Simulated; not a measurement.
Start of a relaxation of Cd(S,Se) alloy cell Cd8S5Se3 (wurtzite start), prepared with a machine-learned potential:

```
CELL_PARAMETERS angstrom
      8.55251    -0.00061     0.00136
     -0.00052     7.40616     0.00099
      0.00111     0.00094     6.97650
ATOMIC_POSITIONS crystal
  Cd 0.99974 0.33486 0.98809
  Cd 0.49936 0.33309 0.98504
  Cd 0.24954 0.82937 0.98662
  Cd 0.75079 0.83534 0.00051
  Cd 0.25324 0.16919 0.51480
  Cd 0.75202 0.15308 0.51160
  Cd 0.50685 0.67273 0.51041
  Cd 0.98982 0.67288 0.50883
  Se 0.99923 0.33426 0.37328
  Se 0.50526 0.33474 0.37117
  Se 0.24901 0.83233 0.37182
  S  0.74848 0.83273 0.37016
  S  0.24907 0.16476 0.88044
  S  0.75058 0.16559 0.87861
  S  0.50249 0.66788 0.87830
  S  0.99730 0.66795 0.87643
```

Calculation: PBE (plane waves to 420 eV, PAW). Scalar-relativistic, without spin–orbit coupling. Its k-point mesh 3×4×4, Fermi–Dirac width 0.01 eV.

Held fixed: nothing of the cell; free forces relaxed under 0.03 eV/Å.

Question: What does it relax into, and how much energy is released?

Answer: The energy falls by 0.027 eV, and the end has space group P1.

```
CELL_PARAMETERS angstrom
      8.53171     0.00068    -0.00024
      0.00059     7.38495     0.00021
     -0.00020     0.00020     6.95143
ATOMIC_POSITIONS crystal
  Cd 0.99931 0.33362 0.98728
  Cd 0.50089 0.33365 0.98734
  Cd 0.25020 0.83320 0.98827
  Cd 0.75017 0.83299 0.00482
  Cd 0.25046 0.16978 0.50691
  Cd 0.75047 0.15456 0.50798
  Cd 0.50720 0.67136 0.50819
  Cd 0.99271 0.67128 0.50822
  Se 0.99680 0.33424 0.37332
  Se 0.50392 0.33430 0.37336
  Se 0.25000 0.83248 0.37451
  S  0.75003 0.83228 0.37595
  S  0.25017 0.16749 0.87619
  S  0.75014 0.16248 0.87759
  S  0.50260 0.66854 0.87808
  S  0.99772 0.66854 0.87811
```
